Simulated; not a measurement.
**PBE against r2SCAN: Mg2Sn, pressure 4.2 GPa**

Take Mg2Sn (space group Fm-3m, No. 225; a = 6.816 Å) as the base.

(Cell as relaxed with PBE.)

Levels (PAW): PBE (420 eV, no spin-orbit coupling); r2SCAN (500 eV, no spin-orbit coupling).

Each level relaxes its own structure.

```json
[
 {"base": "volume per atom", "PBE": "26.39 Å³", "r2SCAN": "25.76 Å³"},
 {"base": "lattice parameter a", "PBE": "6.816 Å", "r2SCAN": "6.762 Å"},
 {"base": "band gap", "PBE": "zero", "r2SCAN": "0.20 eV"}
]
```

It is then changed as follows: a hydrostatic pressure of 4.2 GPa.

```csv
quantity,PBE,r2SCAN
band gap,zero,0.34 eV
shortest interatomic distance,2.868 Å,2.853 Å
```

They disagree on the band gap; PBE's shortest interatomic distance lies 0.015 Å above r2SCAN's (0.5 %). Neither level is exact; r2SCAN is the comparison here, not a measurement.

Load acts through the strain it causes; cell and atoms are relaxed under it. No phonon test of stability was made.
